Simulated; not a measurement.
```xyz
2
Lattice="-0.0429 3.2617 3.2571 3.2106 0.0161 3.1981 3.2712 3.2633 -0.0445" Properties=species:S:1:pos:R:3 pbc="T T T"
Te     0.0000     0.0000     0.0000
Pb     3.2195     3.2706     3.2054
```

No spin polarisation.

Method: PBE, spin-orbit coupling left out, earlier PAW set. Settings: 9×9×9 k-points, 0.05 eV Fermi–Dirac smearing.

Problem. Predict the band gap.

Solution. 0.60 eV.

Problem. What gap character does the calculation give?

Solution. Indirect, X → R.

Problem. What is the computed stress (xx, yy, zz, yz, xz, xy; compression positive)?

Solution. (0.88, 1.12, 1.30, -0.06, 0.45, -0.07) GPa.

With Pb and Te present, leaving out spin-orbit coupling can change the band edges. The cells carry an imposed strain or load. No phonon test of stability was made. The cell was made from PbTe in the rock salt structure (space group Fm-3m, No. 225) by this change: strain tensor (xx, yy, zz, yz, xz, xy) = (−0.68, −0.92, −1.06, +0.22, −1.58, +0.27) %.
